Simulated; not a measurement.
Start of a relaxation of Rh3Ta (1 1 0) on silicon (1 1 0) (film strained to the substrate, started from cuts of the bulks and a machine-learned relaxation), prepared with a machine-learned potential:

```
CELL_PARAMETERS angstrom
      3.86787     0.00000     0.00121
      3.86787     5.47000    -0.02849
     -1.92582    -0.14921    25.10839
ATOMIC_POSITIONS crystal
  Si 0.29913 0.48255 0.11033
  Si 0.54999 0.72940 0.10645
  Si 0.28971 0.92089 0.02181
  Si 0.51658 0.20240 0.03973
  Si 0.36999 0.49030 0.26181
  Si 0.62096 0.73903 0.26120
  Si 0.33771 0.98392 0.18421
  Si 0.58902 0.23346 0.18574
  Si 0.43698 0.49746 0.41513
  Si 0.68687 0.74689 0.41377
  Si 0.40246 0.99467 0.33760
  Si 0.65401 0.24347 0.33828
  Si 0.52556 0.46786 0.57707
  Si 0.75783 0.72766 0.55801
  Si 0.46085 0.00550 0.48896
  Si 0.71602 0.25204 0.49302
  Ta 0.88687 0.15798 0.68803
  Rh 0.59433 0.92609 0.63822
  Rh 0.10403 0.41390 0.62915
  Rh 0.38690 0.65772 0.68647
  Ta 0.43347 0.66551 0.79918
  Rh 0.15927 0.41192 0.74168
  Rh 0.66512 0.90806 0.74660
  Rh 0.93326 0.16573 0.79928
  Ta 0.97928 0.17483 0.91101
  Rh 0.70627 0.92046 0.85677
  Rh 0.20360 0.42169 0.85214
  Rh 0.48311 0.67089 0.91058
  Rh 0.26668 0.41169 0.96158
  Rh 0.77948 0.90495 0.96809
```

All values below come from PBE (plane waves to 420 eV, PAW). No spin–orbit coupling; the runs are not spin-polarised. Its k-point mesh 10×6×1, Fermi–Dirac width 0.05 eV.

Held fixed: cell quantities a, b, gamma; free forces relaxed under 0.04 eV/Å.

Problem. What does it relax into, and how much energy is released?

Solution. The energy falls by 1.808 eV, and the end has space group P1.

```
CELL_PARAMETERS angstrom
      3.86787     0.00000     0.00004
      3.86787     5.47007    -0.00476
     -1.93349    -0.03373    25.32263
ATOMIC_POSITIONS crystal
  Si 0.34030 0.42949 0.11633
  Si 0.58601 0.67671 0.10202
  Si 0.45583 0.75769 0.00575
  Si 0.47562 0.25283 0.03313
  Si 0.42723 0.41605 0.26343
  Si 0.67536 0.66547 0.25854
  Si 0.38783 0.91457 0.18151
  Si 0.64478 0.16084 0.18811
  Si 0.50229 0.41739 0.41681
  Si 0.75357 0.66269 0.40993
  Si 0.46223 0.91659 0.33481
  Si 0.71546 0.16586 0.33979
  Si 0.73568 0.26930 0.58886
  Si 0.74088 0.75332 0.56532
  Si 0.52348 0.92882 0.48214
  Si 0.78461 0.17414 0.49525
  Ta 0.81431 0.24360 0.69424
  Rh 0.52142 0.00729 0.63546
  Rh 0.03383 0.49329 0.63280
  Rh 0.30879 0.74783 0.69161
  Ta 0.36279 0.74719 0.79839
  Rh 0.08713 0.49584 0.74434
  Rh 0.58758 0.99618 0.74598
  Rh 0.86338 0.24763 0.80075
  Ta 0.91573 0.24959 0.90855
  Rh 0.63786 0.00078 0.85572
  Rh 0.14169 0.49629 0.85435
  Rh 0.41624 0.74803 0.90714
  Rh 0.18649 0.50651 0.96403
  Rh 0.70698 0.98708 0.96680
```
